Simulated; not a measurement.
SrCl2, pressure series

Consider SrCl₂ in the fluorite structure (space group Fm-3m, No. 225; a = 7.041 Å).

Cell and atoms are relaxed at each pressure.

All numbers come from DFT with PBE, PAW potentials and a 420 eV plane-wave cutoff, no spin-orbit coupling.

| change | electron mass | gap character | shortest interatomic distance | band gap | density |
|---|---|---|---|---|---|
| base | 0.38 mₑ (at Γ) | indirect, X → Γ | 5.761 bohr | 5.24 eV | 3.02 g/cm³ |
| pressure −2 GPa | 0.39 mₑ (at Γ) | indirect, X → Γ | 5.895 bohr | 4.98 eV | 2.82 g/cm³ |
| pressure −1 GPa | 0.39 mₑ (at Γ) | indirect, X → Γ | 5.823 bohr | 5.12 eV | 2.92 g/cm³ |
| pressure 0.3 GPa | 0.38 mₑ (at Γ) | indirect, X → Γ | 5.746 bohr | 5.27 eV | 3.04 g/cm³ |
| pressure 0.7 GPa | 0.38 mₑ (at Γ) | indirect, X → Γ | 5.724 bohr | 5.31 eV | 3.08 g/cm³ |
| pressure 1.5 GPa | 0.38 mₑ (at Γ) | indirect, X → Γ | 5.684 bohr | 5.39 eV | 3.14 g/cm³ |
| pressure 3 GPa | 0.97 mₑ along k, 0.63 mₑ across (at X) | direct at X | 5.619 bohr | 5.48 eV | 3.25 g/cm³ |
| pressure 5 GPa | 0.95 mₑ along k, 0.61 mₑ across (at X) | direct at X | 5.545 bohr | 5.45 eV | 3.38 g/cm³ |
| pressure 7.5 GPa | 0.92 mₑ along k, 0.60 mₑ across (at X) | direct at X | 5.468 bohr | 5.41 eV | 3.53 g/cm³ |
| pressure 10 GPa | 0.90 mₑ along k, 0.59 mₑ across (at X) | direct at X | 5.403 bohr | 5.37 eV | 3.66 g/cm³ |

Load acts through the strain it causes; cell and atoms are relaxed under it. Effective masses come from finite differences of ±0.01 Å⁻¹. Along k means along the line from Γ to the band edge. Stability against distortions was not tested. No other phases were tried under pressure.
